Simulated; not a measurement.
rock salt MgO, (001) cell, strained to ZnO +2.0% (held in plane at the lattice of ZnO strained by +2 %): strain +3.83 and +3.83 % in plane, -2.31 % along the normal after relaxing.

```
CELL_PARAMETERS angstrom
      3.12301     0.00000     0.00000
      0.00000     3.12301     0.00000
      0.00000     0.00000     4.15545
ATOMIC_POSITIONS crystal
  Mg 0.00000 0.00000 0.00000
  O  0.50000 0.50000 0.00000
  Mg 0.50000 0.50000 0.50000
  O  0.00000 0.00000 0.50000
```

Methods: PBE (plane waves to 420 eV, PAW); r2SCAN (plane waves to 500 eV, PAW); PBE with spin-orbit coupling (plane waves to 420 eV, PAW); HSE06 (plane waves to 420 eV, PAW); HSE06 with spin-orbit coupling (plane waves to 420 eV, PAW). Geometries and values that name no level are of the first. Values not marked SOC have no spin–orbit coupling; PBE gaps are too small against experiment. Its k-point mesh 10×10×8, Fermi–Dirac width 0.01 eV. HSE06 ran on meshes of its own (6×6×5, 5×5×4); its edges and gaps are taken over the mesh and over extra points off it, mostly where PBE has its edges.

All levels ran on one geometry.

```csv
level,mesh,gap (eV),valence edge over the mean potential (eV),conduction edge (eV)
PBE,10×10×8,3.93,4.46,8.39
r2SCAN,10×10×8,4.78,4.06,8.84
HSE06,6×6×5,___,___,___
PBE+SOC,10×10×8,3.92,4.47,8.39
HSE06+SOC,5×5×4,___,___,___
```

Question: Complete the blanks.

Answer: 
- HSE06, gap (eV): 5.58
- HSE06, valence edge over the mean potential (eV): 3.26
- HSE06, conduction edge (eV): 8.83
- HSE06+SOC, gap (eV): 5.56
- HSE06+SOC, valence edge over the mean potential (eV): 3.27
- HSE06+SOC, conduction edge (eV): 8.83
